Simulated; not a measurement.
An input (plane-wave PAW DFT at the PBE level (420 eV), spin-orbit coupling left out, earlier PAW set):

Input:
```yaml
crystal:
  lattice:
    - [3.9655761206, 0.0559906989, -0.0984320472]
    - [0.0559906989, 3.9185519037, -0.0593780366]
    - [-0.1038453057, -0.0626435245, 4.1327909102]
  atoms:
    - { symbol: Ti, position: [0.5, 0.5, 0.4578740224] }
    - { symbol: Ba, position: [0, 0, 0.9406579086] }
    - { symbol: O, position: [0.5, 0.5, 0.8887374549] }
    - { symbol: O, position: [0.5, 0, 0.4093653071] }
    - { symbol: O, position: [0, 0.5, 0.4093653071] }
basis: { ecutwfc: 420, ecutrho_ratio: 4, xc_grid: 2, fft_grid_basis: typed }
kpoints: { mp_grid: { grid: [8, 8, 8] } }
hamiltonian:
  xc: pbe
  dispersion: none
  pseudopotentials: { paw: { folder: ./paw }, kind: paw }
scf: { occupations: { method: fermi_dirac, width: 0.05 }, convergence: { dr2_threshold: 0.0000000005 } }
relax: { f_tol: 0.005, max_steps: 50 }
output: { forces: true, stress: true }
checkpoint: { write: state.ck, write_every: 1000 }
```

Q: Which symmetry and how many k-points will the program report, and about how many plane waves at Γ?

A: Space group P1 (ITA 1) with 1 operations, k-points 260 of 512, and 1265 plane waves at Γ.

Q: And the final pressure?

A: 6.49 GPa (compression positive).

The cells carry an imposed strain or load. Whether these cells are dynamically stable was not tested. All final runs are without spin polarisation. The cell was made from BaTiO$_{3}$ (space group P4mm, No. 99) by this change: strain tensor (xx, yy, zz, yz, xz, xy) = (−0.49, −1.67, −1.70, −1.49, −2.47, +1.41) %.
